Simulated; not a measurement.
Start of a relaxation of (Hf,Si)O2 alloy cell Hf3O8Si (tetragonal zirconia type start), prepared with a machine-learned potential:

```yaml
crystal:
  lattice:
    - [3.53721, 3.56957, -0.00479]
    - [-3.47175, 3.50428, -0.00390]
    - [-0.00134, -0.01262, 10.32452]
  atoms:
    - { symbol: Hf, position: [0.50585, 0.00227, 0.24751] }
    - { symbol: Hf, position: [0.50434, 0.99903, 0.74927] }
    - { symbol: Hf, position: [0.00635, 0.50110, 0.26372] }
    - { symbol: Si, position: [0.00438, 0.49952, 0.74767] }
    - { symbol: Hf, position: [0.00541, 0.00075, 0.00884] }
    - { symbol: Hf, position: [0.00429, 0.99964, 0.50694] }
    - { symbol: Hf, position: [0.50556, 0.50034, 0.99228] }
    - { symbol: Si, position: [0.50406, 0.49912, 0.50845] }
    - { symbol: O, position: [0.24630, 0.74852, 0.15654] }
    - { symbol: O, position: [0.15687, 0.75133, 0.66708] }
    - { symbol: O, position: [0.76255, 0.25584, 0.15577] }
    - { symbol: O, position: [0.85156, 0.24704, 0.66707] }
    - { symbol: O, position: [0.28247, 0.67367, 0.41965] }
    - { symbol: O, position: [0.30664, 0.82177, 0.90709] }
    - { symbol: O, position: [0.72345, 0.32368, 0.41888] }
    - { symbol: O, position: [0.70260, 0.17837, 0.90688] }
    - { symbol: O, position: [0.26297, 0.25588, 0.10018] }
    - { symbol: O, position: [0.35167, 0.24687, 0.58897] }
    - { symbol: O, position: [0.74677, 0.74795, 0.10013] }
    - { symbol: O, position: [0.65707, 0.75143, 0.58910] }
    - { symbol: O, position: [0.20123, 0.17741, 0.34893] }
    - { symbol: O, position: [0.22513, 0.32532, 0.83708] }
    - { symbol: O, position: [0.80550, 0.82015, 0.34952] }
    - { symbol: O, position: [0.78388, 0.67426, 0.83691] }
```

Computed with PBE (plane waves to 420 eV, PAW). Spin–orbit coupling is left out. Its k-point mesh 5×5×2, Fermi–Dirac width 0.01 eV.

Held fixed: nothing of the cell; free forces relaxed under 0.03 eV/Å.

Task: What does it relax into, and how much energy is released?

Result: The energy falls by 0.046 eV, and the end has space group P-1.

```yaml
crystal:
  lattice:
    - [3.53801, 3.59853, -0.00103]
    - [-3.45828, 3.51859, -0.00106]
    - [-0.00010, -0.00307, 10.33777]
  atoms:
    - { symbol: Hf, position: [0.50464, 0.00056, 0.25159] }
    - { symbol: Hf, position: [0.50442, 0.99997, 0.74937] }
    - { symbol: Hf, position: [0.00471, 0.50027, 0.25875] }
    - { symbol: Si, position: [0.00444, 0.50007, 0.74757] }
    - { symbol: Hf, position: [0.00450, 0.00014, 0.00461] }
    - { symbol: Hf, position: [0.00435, 0.99995, 0.50683] }
    - { symbol: Hf, position: [0.50453, 0.50016, 0.99745] }
    - { symbol: Si, position: [0.50426, 0.49985, 0.50864] }
    - { symbol: O, position: [0.26142, 0.74368, 0.15655] }
    - { symbol: O, position: [0.16105, 0.74999, 0.66769] }
    - { symbol: O, position: [0.74809, 0.25654, 0.15642] }
    - { symbol: O, position: [0.84777, 0.25011, 0.66759] }
    - { symbol: O, position: [0.28696, 0.67976, 0.41867] }
    - { symbol: O, position: [0.31014, 0.81896, 0.90820] }
    - { symbol: O, position: [0.72107, 0.31983, 0.41845] }
    - { symbol: O, position: [0.69898, 0.18139, 0.90811] }
    - { symbol: O, position: [0.24808, 0.25653, 0.09974] }
    - { symbol: O, position: [0.34772, 0.24997, 0.58858] }
    - { symbol: O, position: [0.76140, 0.74370, 0.09969] }
    - { symbol: O, position: [0.66100, 0.74984, 0.58855] }
    - { symbol: O, position: [0.19862, 0.18108, 0.34802] }
    - { symbol: O, position: [0.22154, 0.32017, 0.83765] }
    - { symbol: O, position: [0.80978, 0.81865, 0.34807] }
    - { symbol: O, position: [0.78743, 0.68010, 0.83764] }
```
